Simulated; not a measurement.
# SrTe: response to strain

Take SrTe in the rock salt structure (space group Fm-3m, No. 225; a = 6.607 Å) as the base. Axes: x, y, z lie along the cube axes.

Strains are applied to the cell and any free atomic positions relax.

The values are results of PBEsol/PAW, spin-orbit coupling left out, not measurements.

Notes on the quantities. energy relative to the base: free energy F.

```
variant                      band gap  smallest direct gap  energy relative to the base  volume per atom
---------------------------  --------  -------------------  ---------------------------  ---------------
base                          1.57 eV              2.33 eV                   0 meV/atom         36.05 Å³
tensor shear ε_xy = +0.29 %   1.56 eV                  ___                +0.1 meV/atom         36.05 Å³
tensor shear ε_xy = +1.43 %   1.49 eV              2.23 eV                +1.4 meV/atom         36.04 Å³
tensor shear ε_xy = +0.57 %   1.54 eV              2.29 eV                +0.2 meV/atom         36.04 Å³
tensor shear ε_xy = +2.00 %   1.46 eV              2.19 eV                          ___         36.03 Å³
tensor shear ε_xy = +1.71 %   1.48 eV              2.21 eV                +2.0 meV/atom         36.04 Å³
tensor shear ε_xy = +1.14 %       ___              2.25 eV                +0.9 meV/atom         36.04 Å³
tensor shear ε_xy = +0.86 %   1.53 eV              2.27 eV                +0.5 meV/atom         36.04 Å³
```

Q: Some entries are withheld; estimate them.

A: 
- tensor shear ε_xy = +0.29 %, smallest direct gap: 2.31 eV
- tensor shear ε_xy = +2.00 %, energy relative to the base: +2.7 meV/atom
- tensor shear ε_xy = +1.14 %, band gap: 1.51 eV

Spin-orbit coupling, missing from the scalar runs, can matter with Te. Whether these cells are dynamically stable was not tested.
